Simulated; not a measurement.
The parent structure is AlN in the zinc blende structure (space group F-43m, No. 216; a = 4.378 Å). Axes: x, y, z lie along the cube axes.

All numbers come from PBEsol (plane waves to 420 eV, PAW, no spin-orbit coupling).

Base values:

| Quantity | Value |
|---|---|
| Band gap | 3.19 eV |
| Electron mass | 0.52 mₑ along k, 0.32 mₑ across (at X) |

It is then changed as follows: uniaxial strain ε_zz = −1.50 %, all other strain components held at zero, atoms relaxed at fixed cell.

Task: Predict the new band gap.

Result: The band gap falls by 0.08 eV (3.19 eV → 3.11 eV).

Task: How does this affect the electron mass?

Result: The electron mass goes from 0.52 mₑ along k, 0.32 mₑ across (at X) to 0.50 mₑ along k, 0.32 mₑ across (at X).

Masses are band curvatures over ±0.01 Å⁻¹ around the edge. Along k means along the line from Γ to the band edge. Stability against distortions was not tested. This is not the structure that AlN has at room temperature and ambient pressure.

The program is a first-principles code.
